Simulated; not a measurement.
Structure of molten Al30O42 (periodic cell): The frame is taken from the liquid, at a set temperature of 3000 K (mean kinetic temperature of the stretch 2892 K), run with the CHGNet potential and a short-range wall. O atoms were pushed apart under 1.9 Å during the dynamics, to hinder bonds among them. The volume is set by the preparation, not predicted. It is a model cell: composition and starting density were chosen by hand, and all elements were melted together. Formal charges leave 6 electrons over. The stretch lasted under a few ps.

```
CELL_PARAMETERS angstrom
      9.20785     0.00000     0.00000
      0.00000     9.20785     0.00000
      0.00000     0.00000     9.20785
ATOMIC_POSITIONS crystal
  Al 0.09793 0.93920 0.04327
  Al 0.32559 0.66477 0.09322
  Al 0.89889 0.44131 0.43093
  Al 0.59854 0.83097 0.86132
  Al 0.98337 0.31936 0.75351
  Al 0.64474 0.71973 0.29172
  Al 0.56121 0.98034 0.56706
  Al 0.02962 0.49177 0.04300
  Al 0.46082 0.37610 0.73348
  Al 0.31287 0.21382 0.58728
  Al 0.72757 0.09572 0.92065
  Al 0.36897 0.87677 0.31166
  Al 0.97590 0.16929 0.10200
  Al 0.93588 0.71651 0.77095
  Al 0.07529 0.75443 0.48141
  Al 0.83423 0.90482 0.47485
  Al 0.68942 0.21944 0.28098
  Al 0.29024 0.82378 0.80672
  Al 0.62164 0.34221 0.06186
  Al 0.38590 0.14047 0.30945
  Al 0.23172 0.29841 0.90952
  Al 0.69646 0.29589 0.64417
  Al 0.39826 0.05677 0.95813
  Al 0.14698 0.53955 0.69929
  Al 0.58487 0.63815 0.63549
  Al 0.51593 0.46222 0.32346
  Al 0.20428 0.43411 0.33369
  Al 0.04119 0.07856 0.34882
  Al 0.93229 0.73994 0.17644
  Al 0.74430 0.61316 0.00184
  O  0.85206 0.50824 0.08624
  O  0.04748 0.37816 0.24240
  O  0.01733 0.78383 0.94404
  O  0.76144 0.75828 0.13509
  O  0.84961 0.72501 0.60428
  O  0.36828 0.02118 0.48812
  O  0.57604 0.60518 0.42783
  O  0.81102 0.18741 0.74783
  O  0.39223 0.38564 0.52808
  O  0.61932 0.98498 0.00646
  O  0.20404 0.20442 0.35984
  O  0.16149 0.12330 0.05139
  O  0.01000 0.94447 0.49429
  O  0.72592 0.38516 0.36554
  O  0.25104 0.02081 0.77170
  O  0.10096 0.48510 0.49545
  O  0.29978 0.45729 0.81165
  O  0.53318 0.30582 0.21655
  O  0.55755 0.12291 0.37925
  O  0.35943 0.50050 0.21114
  O  0.41469 0.22958 0.90970
  O  0.10154 0.72093 0.66735
  O  0.16922 0.29989 0.69430
  O  0.64239 0.97721 0.75551
  O  0.06310 0.56383 0.86047
  O  0.73625 0.73907 0.80646
  O  0.41092 0.76251 0.94645
  O  0.83229 0.09138 0.47476
  O  0.43946 0.76808 0.68409
  O  0.34583 0.01565 0.16047
  O  0.47146 0.76058 0.19962
  O  0.74572 0.21116 0.08047
  O  0.24576 0.81119 0.42214
  O  0.86935 0.35421 0.59747
  O  0.61274 0.47688 0.70954
  O  0.08617 0.91277 0.22727
  O  0.92514 0.66650 0.39098
  O  0.58832 0.49307 0.98308
  O  0.91636 0.01869 0.99743
  O  0.00212 0.32993 0.94802
  O  0.62677 0.83806 0.46036
  O  0.12090 0.62799 0.13451
```

Calculation: PBE, scalar-relativistic without spin-orbit coupling (plane waves to 420 eV, PAW). Sampling: the zone centre alone; Fermi-Dirac width 0.1 eV; no spin polarisation.

Q: What static pressure (without the ions' kinetic part) does the frame have on this sampling and cutoff?

A: 9.77 GPa

Q: List the forces that the calculation returns.

A: 
| atom | Fx | Fy | Fz |
|---|---|---|---|
| Al1 | -1.43 | -0.01 | -3.15 |
| Al2 | -0.03 | -0.79 | 1.31 |
| Al3 | 2.57 | 1.82 | -1.48 |
| Al4 | -4.72 | 3.38 | 2.62 |
| Al5 | -2.88 | -2.92 | -0.69 |
| Al6 | -1.33 | 2.17 | 0.73 |
| Al7 | -1.59 | 1.94 | 0.12 |
| Al8 | 0.77 | -0.62 | 1.19 |
| Al9 | -1.79 | -0.51 | 0.89 |
| Al10 | -1.21 | -3.02 | -1.62 |
| Al11 | 5.43 | -0.56 | -3.65 |
| Al12 | -0.17 | 0.26 | -0.08 |
| Al13 | -0.81 | 1.96 | -0.41 |
| Al14 | 0.48 | 1.67 | 1.60 |
| Al15 | 0.93 | 1.47 | -0.67 |
| Al16 | -2.22 | -1.90 | 2.62 |
| Al17 | 3.29 | -3.82 | 3.14 |
| Al18 | -1.00 | 1.00 | -2.67 |
| Al19 | -0.93 | 0.06 | -2.14 |
| Al20 | -1.20 | 0.26 | -0.41 |
| Al21 | -1.23 | -1.60 | -0.01 |
| Al22 | 0.13 | -1.48 | -0.83 |
| Al23 | -0.51 | -3.58 | 1.98 |
| Al24 | 3.28 | -1.81 | -2.48 |
| Al25 | 0.64 | 4.15 | -3.18 |
| Al26 | -0.44 | -0.59 | 2.22 |
| Al27 | -0.79 | -0.70 | 0.23 |
| Al28 | -0.91 | -0.90 | 0.96 |
| Al29 | 7.34 | -0.54 | 1.92 |
| Al30 | -4.31 | 1.97 | -3.20 |
| O31 | 1.09 | -1.09 | 1.81 |
| O32 | -1.65 | 0.87 | -1.30 |
| O33 | -0.58 | 1.26 | 0.73 |
| O34 | -4.17 | 0.44 | 0.42 |
| O35 | -1.03 | 1.39 | -0.75 |
| O36 | 0.31 | 1.24 | 1.24 |
| O37 | -0.35 | -1.42 | 1.01 |
| O38 | 0.15 | -0.54 | 5.26 |
| O39 | -0.09 | 0.18 | -1.68 |
| O40 | -5.25 | -2.57 | 1.15 |
| O41 | 1.96 | 0.70 | 1.55 |
| O42 | 0.75 | 3.07 | -2.49 |
| O43 | 4.18 | -2.05 | -0.23 |
| O44 | 0.21 | 0.70 | -0.14 |
| O45 | 2.24 | -1.42 | 2.05 |
| O46 | 0.63 | 1.00 | 0.67 |
| O47 | 1.99 | 2.32 | 0.90 |
| O48 | -3.10 | -0.37 | -0.80 |
| O49 | 2.72 | -0.80 | 0.44 |
| O50 | -1.44 | -0.06 | 1.29 |
| O51 | 1.11 | 2.92 | 0.49 |
| O52 | 3.08 | 0.85 | 0.64 |
| O53 | -2.60 | -2.23 | 0.68 |
| O54 | -1.43 | 1.81 | -3.70 |
| O55 | -3.03 | -2.05 | -0.78 |
| O56 | 1.57 | -5.43 | 3.70 |
| O57 | -0.23 | 0.04 | -0.34 |
| O58 | -3.34 | 2.66 | -2.02 |
| O59 | 1.90 | -0.74 | -0.13 |
| O60 | 2.77 | -0.16 | 1.88 |
| O61 | 0.41 | -0.64 | 1.31 |
| O62 | 0.96 | 0.64 | 0.90 |
| O63 | -0.78 | -3.58 | 0.17 |
| O64 | 2.14 | 3.64 | -1.13 |
| O65 | 1.85 | -1.09 | -0.02 |
| O66 | -2.23 | -1.46 | 0.06 |
| O67 | -0.61 | -0.24 | -5.58 |
| O68 | 0.02 | 3.80 | -1.01 |
| O69 | -1.17 | 1.38 | -0.41 |
| O70 | 1.56 | -2.72 | -0.42 |
| O71 | 2.23 | 1.61 | -1.21 |
| O72 | 1.86 | 1.37 | 0.93 |
(forces in eV/Å)
